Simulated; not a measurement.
**H2S on the 1x1 (100) surface of beta Ga2O3 (cut with top plane Ga + 2 O), one in a 2x1 cell, started at the site 'top O #2'**

Host crystal: beta Ga2O3, with a band gap (PBE, scalar-relativistic without spin-orbit coupling).

Calculation: PBE with D3(BJ) dispersion (plane waves to 420 eV, PAW).

Set-up: 43 atoms, 10.2 Å thick at the start under the adsorbate (thin: gaps and levels are the slab's own); mesh 3x4x1; 0.01 eV smearing; dipole correction on; 20 atoms held, the rest relaxed; no symmetry held; no spin, no spin-orbit, no U. At the end it is bonded to Ga. In D3-corrected PBE it is, or lies within 0.03 eV of, the lowest of the starts that converged.

| Quantity | Result |
|---|---|
| adsorption energy against H2S(g) | -0.48 eV |
| change of the step from the bottom to the top vacuum level, against the clean slab | -0.98 eV |
| energy released by relaxation | 2.18 eV |
| height of the binding atom over the mean of the host atoms within 0.3 Å of the top one | 4.860 bohr |
| nearest host atoms of the binding atom | Ga at 2.72 Å, O at 3.23 Å, O at 3.23 Å |
| largest move of a host atom | 0.09 Å |
| note | in the relaxation the adsorbate left its starting site by 2.0 Å |
| cost | very roughly 50 core-minutes |

A negative adsorption energy means that the adsorbate is more stable on the surface than in its reference.
